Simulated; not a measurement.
System: InBiN2 (model structure, started from the ScAlN2 type, P3m1, No. 156, 4 atoms in the cell). Method: HSE06 (PAW).

From the output:

```
WARN output.stress: scf.exx.energy_threshold = 1e-6 eV is looser than the 4e-8 eV advised for a stress under a hybrid functional (1e-8 eV for each atom of the …
Crystal: 4 atoms, lattice volume = 71.561 Å³
Basis set: ecut = 460 eV, 1607 PW (Γ), exchange–correlation on 54×54×90 points (8 copies of the dense FFT grid, shifted against one another)
Bands: 23, of which v1, the nominal top of the filled ones, is band 19 counted from 1 (18 counted from 0)
Symmetry: 6 space group operations
Space group: P3m1 (ITA 156), of the structure as read, at distance tolerance 4.2e-5 Å
k-points: 43 of 324 (time reversal used)
SCF iter   1: F=—  HF=-18760.213992 eV  |F-HF|=—  |Δ(HF+E_count)|=         —  Δρ=4.93e-3  dr2=2.82e-2
SCF iter   2: F=—  HF=-18760.223627 eV  |F-HF|=—  |Δ(HF+E_count)|=   9.63e-3  Δρ=7.31e-3  dr2=7.19e-2
  ...
SCF 1 converged in 11 iterations: F = -18760.212285 eV  dr2 = 2.33e-11
Crystal: 4 atoms, lattice volume = 71.561 Å³
Initial density: handed on by an earlier stage of this run
Crystal: 4 atoms, lattice volume = 71.561 Å³
SCF 3 converged in 8 iterations: F = -18767.148391 eV  dr2 = 1.26e-11
Crystal: 4 atoms, lattice volume = 71.561 Å³
SCF iter   1: F=—  HF=-18767.148391 eV  |F-HF|=—  |Δ(HF+E_count)|=         —  Δρ=1.50e-6  dr2=9.53e-10
SCF iter   2: F=-18767.148391 eV  HF=-18767.148391 eV  |F-HF|=1.09e-11  |Δ(HF+E_count)|=  4.73e-11  Δρ=3.66e-7  dr2=7.92e-11
SCF 4 converged in 2 iterations: F = -18767.148391 eV  dr2 = 7.92e-11
Free energy (F): -18767.148391 eV
Internal energy: -18767.147428 eV  (E = F + TS)
E sigma→0 (E₀):  -18767.147910 eV
Fermi energy:    10.245030 eV
--- Forces (eV/Å), atoms counted from 1 ---
  atom   1  Bi     0.00000000    -0.00000000    -0.28760161
  atom   2  N     -0.00000000     0.00000000     0.09718896
  atom   3  In     0.00000000    -0.00000000    -0.03074421
  atom   4  N     -0.00000000     0.00000000     0.22114655
--- Stress (GPa, compression-positive) ---
       -0.360331       0.000000       0.000000
        0.000000      -0.360331      -0.000000
        0.000000       0.000000       0.972224
  P = ⅓ Tr σ = 0.0839 GPa (0.839 kbar)
```

**Question.** Write an input file that could have produced this run (the log leaves some choices open).

**Answer.** This is not unique; one that fits is 
Input:
```yaml
crystal:
  lattice:
    - [3.6061830031, 0.0, 0.0]
    - [-1.8030915015, 3.1230460913, 0.0]
    - [0.0, 0.0, 6.3540333157]
  atoms:
    - { symbol: Bi, position: [0.3333333333, 0.6666666667, 0.0054310736] }
    - { symbol: N, position: [0.3333333333, 0.6666666667, 0.4103435324] }
    - { symbol: In, position: [0.6666666667, 0.3333333333, 0.5045066873] }
    - { symbol: N, position: [0.6666666667, 0.3333333333, 0.8497187067] }
basis:
  ecutwfc: 460
  ecutrho_ratio: 4
  xc_grid: 2
kpoints:
  mp_grid: { grid: [9, 9, 4] }
hamiltonian:
  xc: hse06
  dispersion: none
  pseudopotentials: { kind: paw }
scf:
  occupations: { method: fermi_dirac, width: 0.05 }
  convergence: { dr2_threshold: 0.0000000004 }
output:
  forces: true
  stress: true
  eigenvalues: true
```

The PAW data were made under PBE.

Note: PBE has no gap here, and a hybrid on a coarse mesh can open a false one. Note: the relaxation could raise the start's symmetry but not lower it, so the cell can be a saddle point. Note: cell and atoms aren't relaxed at this level (largest force component 0.29 eV/Å).

A model structure was made by putting elements into a prototype or built by hand; it is no filed structure, need not be a known phase, and can be a saddle point held by its symmetry.

The program is a first-principles code.
